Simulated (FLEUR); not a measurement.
Worked example: self-consistent single point of SrMn2As2 (P-3m1, 5 atoms in the cell) in FLEUR.

Level of theory: PBEsol, all-electron FLAPW (FLEUR), scalar-relativistic valence.

The change in words: lattice scaled by 0.98. Reference geometry:
```
Sr(MnAs)2
1.0
    4.07631     0.00000     0.00000
   -2.03816     3.53019     0.00000
    0.00000     0.00000     7.35147
Sr Mn As
1 2 2
Cartesian
  0.00000   0.00000   0.00000
  2.03816   1.17673   2.85002
  0.00000   2.35346   4.50145
  2.03816   1.17673   5.27806
  0.00000   2.35346   2.07341
```
Moments meant for the start (each program seeds them in its own way; μB, in the order of the atoms Sr Mn Mn As As): 0.0 4.0 4.0 0.0 0.0.

Reference input (self-consistent single point, DFT, PBEsol, all-electron FLAPW (FLEUR), scalar-relativistic valence): Kmax = 3.8 1/bohr; GmaxXC = 15.2 1/bohr; xcFunctional = PBEs; jspins = 2; l_soc = F; mode = hist; fermiSmearingEnergy = 0.00367493 Htr; mesh (inpgen div1-3) = 5 5 3; inpgen gamma flag = false; Gmax = 15.2 1/bohr; numbands = 0; maxIterBroyd = 99. This run's input differs from it in these lines:

```diff
@@ -3,5 +3,5 @@
 &input film=f /
-7.7031094841 0.0000000035 0.0000000000
--3.8515547451 6.6710884997 0.0000000000
-0.0000000000 0.0000000000 13.8922649134
+7.5490472216 0.0000001080 0.0000000000
+-3.7745237043 6.5376666142 0.0000000000
+0.0000000000 0.0000000000 13.6144203710
 1.0
@@ -47,5 +47,5 @@
          <bravaisMatrix>
-            <row-1>    7.7031094840999996     0.0000000035000000     0.0000000000000000</row-1>
-            <row-2>   -3.8515547451000001     6.6710884996999997     0.0000000000000000</row-2>
-            <row-3>    0.0000000000000000     0.0000000000000000    13.8922649134000000</row-3>
+            <row-1>    7.5490472216000004     0.0000001080000000     0.0000000000000000</row-1>
+            <row-2>   -3.7745237042999999     6.5376666141999999     0.0000000000000000</row-2>
+            <row-3>    0.0000000000000000     0.0000000000000000    13.6144203709999996</row-3>
          </bravaisMatrix>
```

The program printed (abridged):

```
 Iteration:     1   Distance:      12.98844242 me/bohr^3
 Iteration:     2   Distance:      11.39935182 me/bohr^3
 Iteration:     3   Distance:       8.98734584 me/bohr^3
 Iteration:     4   Distance:       6.63145709 me/bohr^3
 Iteration:     5   Distance:       3.58365915 me/bohr^3
   [... 18 lines left out ...]
 Iteration:    24   Distance:       0.00015011 me/bohr^3
 Iteration:    25   Distance:       0.00008859 me/bohr^3
 Iteration:    26   Distance:       0.00003830 me/bohr^3
 Iteration:    27   Distance:       0.00000844 me/bohr^3
 Reset of history
 Run finished successfully
 Stop message:
   Structural relaxation: new displacements generated

[file out, last iteration]
             iter=     28
[...]
          total density-effective poten   -1.6051822188E+04
          total charge density-energy d   -3.7031684953E+02
 Updated energy parameters for spin:           1
 Updated energy parameters for spin:           2
[...]
 fermi energy and band-weighting factors:

[...]
FERMIE:
          first approx. to ef    (T=0)  :   0.303495 htr   (energy of the highest occ. eigenvalue)
          number of occ. states  (T=0)  :        835
          first approx. to seigv (T=0)  : -47.545059 htr
          sum of weights of occ. states :  70.120000
          sum of semicore charge        :   0.000000 e
FERHIS:  Fermi-Energy by histogram:
          bandgap                     :   0.000734 htr
   [... lines left out ...]
          charge neutrality (T=0)     :   0.120000    (zero if the highest occ. eigenvalue is "entirely" occupied)
     EF_NEWTON:  Adjust Fermi-Energy by Newton-Method.
 Direct bandgap for spin            1 :    1.0012289510956840E-002  Htr
 Direct bandgap for spin            2 :    1.0449148429384381E-002  Htr
 ---->    free energy=                    -10012.1119893781 htr
   [... lines left out ...]
 TOTAL FORCE FOR ATOM TYPE=  1  X=  0.000   Y=  0.000   Z=  0.000
                       FX_TOT= 0.000000 FY_TOT= 0.000000 FZ_TOT= 0.000000
 TOTAL FORCE FOR ATOM TYPE=  2  X= -3.775   Y=  2.179   Z=  5.278
                       FX_TOT= 0.000000 FY_TOT= 0.000000 FZ_TOT= 0.001158
 TOTAL FORCE FOR ATOM TYPE=  3  X= -3.775   Y=  2.179   Z= -3.840
                       FX_TOT= 0.000000 FY_TOT= 0.000000 FZ_TOT= 0.008739
```

The run converged in 27 iterations. FLEUR gives forces in its relaxation mode, with a further iteration, so its stop message speaks of a relaxation. 

The starting cell comes from a database of computed structures (which also holds hypothetical and non-ambient phases and stackings), without a prior relaxation at this level. For this run, on top of that: lattice scaled by 0.98. The magnetic order is the one reached from the typed start; others were not searched systematically. Values depend on the basis (sphere radii, cutoffs, local orbitals), which need not be converged. The log's line on a gap gives a spacing of levels on this mesh, which the program prints for metals too.

These are the values that this program gave, and no reference: the default basis lacks the next d shell.

Cost on one core of a shared machine: roughly 3 min.
